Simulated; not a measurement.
Take Ti in the hcp (Mg type) structure (space group P6_3/mmc, No. 194; a = 2.936 Å, c = 4.636 Å) as the base. Axes: x lies along a and z along c of the hexagonal cell.

Level of theory: DFT with r2SCAN, PAW potentials and a 500 eV plane-wave cutoff, no SOC.

Base values:

- Pressure = 0.0 GPa
- Shortest interatomic distance = 5.427 bohr

Perturbation: compressive biaxial strain of 3.64 % in the plane normal to [001], as in epitaxy on a mismatched substrate; the out-of-plane cell vector and the atoms relax.

**Question.** What does the calculation give for the pressure after the change?

**Answer.** The pressure (mean of the normal stresses, compression positive) goes from zero to 5.7 GPa.

**Question.** Predict the new shortest interatomic distance.

**Answer.** The shortest interatomic distance decreases by 0.081 bohr to 5.346 bohr.

Without a gap, meshes like the base's 18×18×10 leave anisotropic stresses uncertain by several tenths of a GPa, and small strain energies with them. Stability against distortions was not tested. All final runs are without spin polarisation.
